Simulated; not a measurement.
The complex W vacancy + W vacancy in bcc W (the W site; W 2.76 Å away) and its isolated parts, neutral cells.

Calculation: PBE, PAW (plane waves to 420 eV). Set-up: 54-site cell; 4×4×4 shifted k-points; no spin–orbit coupling; finite-size errors of tenths of an eV; the relaxation kept the symmetry of the starting site.

```json
[
 {"defect": "W vacancy", "charge": "0", "E_f, elements as references (eV)": "3.11"},
 {"defect": "W vacancy", "charge": "0", "E_f, elements as references (eV)": "3.11"}
]
```

Q: Is the complex bound, by how much, and in which charge state?

A: The complex has charge 0 and E_f = 6.44 eV: 3.11 + 3.11 − (6.44) = -0.22 eV, not bound.
